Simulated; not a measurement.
Cu interstitial in Bi2Se3

Method: PBE-D3(BJ), PAW (plane waves to 420 eV). A supercell of 135 sites (3×3×1 repeats of a cell of 15 atoms) was used; the energies come from a 2×2×1 Γ-centred sampling of its zone. Site at the start: void with 2Bi6Se nearest. These values are not converged in cell size to better than tenths of an eV. PBE closes or nearly closes this host's gap, so even the neutral cell can hold carriers in host bands. Spin–orbit coupling is left out, which matters for these heavy elements, and no Hubbard U is applied to the open shells. Each state is the lowest found from its start.

The name describes the start; the neighbours show where the atoms ended.

```
charge         moment (μB)  point group  largest move off a lattice site (Å)  neighbours of the last Cu atom of the defect at the end (Å)
------  ------------------  -----------  -----------------------------------  -----------------------------------------------------------
+2†               quenched            –                                 0.25         Se 2.64, Se 2.64, Se 2.65, Se 2.65, Se 2.65, Se 2.65
+1      not spin-polarised          D3d                                 0.24         Se 2.65, Se 2.65, Se 2.65, Se 2.65, Se 2.65, Se 2.65
0†                quenched            –                                 0.25         Se 2.65, Se 2.65, Se 2.65, Se 2.65, Se 2.65, Se 2.66
```

† Not settled in this cell, so no level is given: charge +2: a level filled in part; charge 0: a level filled in part.

Point groups are those of the whole cell at tolerances of 0.03 and 0.1 Å ("near" where only the looser one holds); none is given for unsettled states.

Starting moments that weren't kept: charge +2 began with 1 μB and ended with 0.0; charge 0 began with 1 μB and ended with 0.0.
